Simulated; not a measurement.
GaN (wurtzite), cut as (11-20) film, 4 layers, bare; geometry relaxed with PBE. The relaxation kept the symmetry of its start, so a lower minimum of less symmetry isn't excluded. The in-plane lattice is held at the bulk value. The smallest surface cell admits no reconstruction. With PBE run with an electronic-structure code the gap on the k-mesh of the run is 1.69 eV. k-points: Γ-centred 5×5×1 mesh; occupations: Fermi-Dirac, 0.020 eV; spin polarisation not allowed. Spin-orbit coupling is left out.

Question: What gap does HSE06 give on the same geometry and mesh?

Answer: 2.86 eV, wider by 1.17 eV.
